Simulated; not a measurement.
HgS, response to strain

Consider HgS in the zinc blende structure (space group F-43m, No. 216; a = 5.9916 Å). Axes: x, y, z lie along the cube axes.

Strains are applied to the cell and any free atomic positions relax; under biaxial strain the out-of-plane vector relaxes too.

Calculations: unnamed code, PBE, PAW, cutoff 420 eV, without spin-orbit coupling.

Notes on the quantities. pressure: mean of the normal stresses, compression positive.

| change | volume per atom | pressure |
|---|---|---|
| base | 26.89 Å³ | 0.0 GPa |
| biaxial strain −2.50 %, plane normal [111], relaxed out of plane | 26.12 Å³ | 1.4 GPa |
| biaxial strain −1.25 %, plane normal [111], relaxed out of plane | 26.50 Å³ | 0.7 GPa |
| biaxial strain −0.42 %, plane normal [111], relaxed out of plane | 26.75 Å³ | 0.2 GPa |
| biaxial strain +0.42 %, plane normal [111], relaxed out of plane | 27.02 Å³ | -0.2 GPa |
| biaxial strain +0.83 %, plane normal [111], relaxed out of plane | 27.15 Å³ | -0.5 GPa |
| biaxial strain +1.25 %, plane normal [111], relaxed out of plane | 27.29 Å³ | -0.7 GPa |
| biaxial strain +1.67 %, plane normal [111], relaxed out of plane | 27.42 Å³ | -1.0 GPa |
| biaxial strain +2.08 %, plane normal [111], relaxed out of plane | 27.56 Å³ | -1.2 GPa |
| biaxial strain +2.50 %, plane normal [111], relaxed out of plane | 27.70 Å³ | -1.4 GPa |

A case with no gap was solved on a k-mesh chosen for an insulator, which is coarse for it. No phonon test of stability was made. All final runs are without spin polarisation.
